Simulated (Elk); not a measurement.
```
AlN
1.0
    0.00000     2.20095     2.20095
    2.20095     0.00000     2.20095
    2.20095     2.20095     0.00000
Al N
1 1
Direct
  0.00656   0.00656   0.00656
  0.25000   0.25000   0.25000
```

Computed with PBEsol, all-electron FP-LAPW, Elk's shipped species files, APW+lo basis with extra local orbitals (Elk 10.2.4).

The set-up and first iterations of an Elk log for AlN (R3m, 2 atoms in the cell):

```
│ Elk code version 10.2.4 │

All units are atomic (Hartree, Bohr, etc.)

│ Ground-state run starting from atomic densities │

Lattice vectors :
   0.000000000       4.159192714       4.159192714
   4.159192714       0.000000000       4.159192714
   4.159192714       4.159192714       0.000000000

Unit cell volume      :    143.8987849
Brillouin zone volume :    1.723782544

Muffin-tin inner radius fraction :   0.1000000000E-01

Nuclei treated as point charges

Species :    1 (Al)
 parameters loaded from : Al.in
 name : aluminium
 nuclear charge    :   -13.00000000
 electronic charge :    13.00000000
 atomic mass :    49184.33492
 muffin-tin radius :    1.804000000
 number of radial points in muffin-tin :    397
 atomic positions (lattice), magnetic fields (Cartesian) :
   1 :   0.00000000  0.00000000  0.00000000    0.00000000  0.00000000  0.00000000

Species :    2 (N)
 parameters loaded from : N.in
 name : nitrogen
   [... lines left out ...]
 using average radius
Maximum |G+k| for APW functions       :    6.451219512
Maximum (1/2)|G+k|²                   :    20.80911660
Maximum |G| for potential and density :    16.00000000
 potential will be trimmed for |G| > 2 gkmax
Constant for pseudocharge density :    7
Radial integration step length :    4

G-vector grid sizes :     30    30    30
Number of G-vectors :     9841

Maximum angular momentum used for
 APW functions                      :    8
 outer part of muffin-tin           :    6
 inner part of muffin-tin           :    3

Total nuclear charge    :   -20.00000000
Total core charge       :    6.000000000
Total valence charge    :    14.00000000
Total excess charge     :    0.000000000
Total electronic charge :    20.00000000

Effective Wigner radius, rₛ :    1.197602904

Number of empty states         :    8
Total number of valence states :   15
Total number of core states    :    6

Conduction state local-orbitals added automatically
Total number of local-orbitals :  134

Exchange-correlation functional :     22     0     0
 PBEsol, Phys. Rev. Lett. 100, 136406 (2008)
 gradient requirement :    1
 generalised gradient approximation (GGA)

Smearing type :    3
 Fermi-Dirac
Smearing width :   0.1837470000E-02
Effective electronic temperature (K) :    580.2271348

Mixing type :    3
 Broyden mixing, J. Phys. A: Math. Gen. 17, L317 (1984)

Kohn-Sham potential initialised from atomic data
│ Self-consistent loop started │
│ Loop number : 1 │
 total energy                :     -300.235787715
│ Loop number : 2 │
 total energy                :     -300.174124658
RMS change in Kohn-Sham potential (target) :    1.618657940     (  0.1000000000E-05)
Absolute change in total energy (target)   :   0.6166305623E-01 (  0.1000000000E-03)
│ Loop number : 3 │
 total energy                :     -300.136025771
RMS change in Kohn-Sham potential (target) :    1.580024986     (  0.1000000000E-05)
Absolute change in total energy (target)   :   0.5351465191E-01 (  0.1000000000E-03)
│ Loop number : 4 │
 total energy                :     -298.397163340
RMS change in Kohn-Sham potential (target) :   0.7010642082     (  0.1000000000E-05)
Absolute change in total energy (target)   :    1.752241094     (  0.1000000000E-03)
│ Loop number : 5 │
 total energy                :     -208379.384422
RMS change in Kohn-Sham potential (target) :    683.7899034     (  0.1000000000E-05)
Absolute change in total energy (target)   :    208080.5492     (  0.1000000000E-03)
│ Loop number : 6 │
 total energy                :     -768.229632166
RMS change in Kohn-Sham potential (target) :    366.6260038     (  0.1000000000E-05)
Absolute change in total energy (target)   :    155591.0175     (  0.1000000000E-03)
│ Loop number : 7 │
 total energy                :      2993.42385758
RMS change in Kohn-Sham potential (target) :    65.39918885     (  0.1000000000E-05)
   [... lines left out ...]
```

Task: Will this run converge, and how will it end?

Result: The run ended unconverged after 100 iterations. It gives no final result for the task that was set. The log goes on:

```
 total energy                :     -5481.61974951
RMS change in Kohn-Sham potential (target) :    307.0534138     (  0.1000000000E-05)
   [... lines left out ...]
RMS change in Kohn-Sham potential (target) :    34.10282982     (  0.1000000000E-05)
Absolute change in total energy (target)   :    190.3817125     (  0.1000000000E-03)
│ Loop number : 98 │
 total energy                :     -259.226778877
RMS change in Kohn-Sham potential (target) :    29.83402721     (  0.1000000000E-05)
Absolute change in total energy (target)   :    212.5711060     (  0.1000000000E-03)
│ Loop number : 99 │
 total energy                :     -66.0857005525
RMS change in Kohn-Sham potential (target) :    24.14206513     (  0.1000000000E-05)
Absolute change in total energy (target)   :    139.9983018     (  0.1000000000E-03)
│ Loop number : 100 │
Reached self-consistent loops maximum

Energies :
 Fermi                       :      15.4480361082
 total energy                :     -60.5417950010

Density of states at Fermi energy :    106.6704775
 (states/Hartree/unit cell)

Estimated indirect band gap :   0.3676833325E-02
 from k-point      6 to k-point     14
Estimated direct band gap   :   0.1076298105E-01
 at k-point      4

Charges :
 core                        :    6.000000000
 valence                     :    14.00000000
 interstitial                :    3.952701587
 muffin-tins (core leakage)
  species :    1 (Al)
   atom    1                 :    11.99760476     (  0.3162283028E-03)
  species :    2 (N)
   atom    1                 :    4.049693655     (  0.2089976571E-04)
 total in muffin-tins        :    16.04729841
 total calculated charge     :    19.97242747
 total charge                :    20.00000000
 error                       :   0.2757252765E-01

│ Self-consistent loop stopped │
```

The starting cell has typed, rounded lattice constants, without a prior relaxation at this level. Its lattice was rescaled by up to half a per cent. One atom was moved a little off its site on purpose. Values depend on the basis (sphere radii, cutoffs, local orbitals), which need not be converged.

The run was DFT, PBEsol, all-electron FP-LAPW, Elk's shipped species files, APW+lo basis with extra local orbitals. Main settings of its input:

| setting | value |
|---|---|
| xctype | 22 |
| rgkmax | 10.58 |
| swidth | 0.00183747 Ha |
| ngridk | 4 4 4 |
| gmaxvr | 16 1/bohr |
| nxlo | 2 |
| lorbcnd | true |
| rmtscf | 0.82 |
| lmaxi | 3 |
| maxscl | 100 |
